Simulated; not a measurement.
Functionals compared on the (100) surface of rock-salt TiN, V on all Ti sites of the second plane (bottom of the slab: a bare face, its two planes held), in the program (plane waves, PAW). The structure was relaxed with PBE; the other rows are single points on it. Cutoff 420 eV.

Model: 12-atom slab, 10.5 Å thick at the start with caps and adatoms (thin: gaps and levels are the slab's own), 12x12x1 mesh, Fermi-Dirac 0.1 eV, dipole correction, 4 atoms held, the rest relaxed; held to the start's symmetry, so lower structures may exist; spin-polarised, no spin-orbit, no U. The starting moment vanished. In PBE it is, or lies within 0.01 eV a 1x1 cell of, the lowest of the 2 structures of its composition computed so far; subsurface sites and larger cells were not tried. These notes are the PBE run's. The rows end in different magnetic states.

| functional | work function of the top face (eV) | magnetic moment of the cell (μB) | rough cost of the single point |
|---|---|---|---|
| PBE | 3.15 | 0.00 | – |
| RPBE | ___ | 0.38 | around 4 core-minutes (rough) |

Task: What belongs in the gaps?

Result: 
- RPBE, work function of the top face (eV): 2.96

The program is a first-principles code.
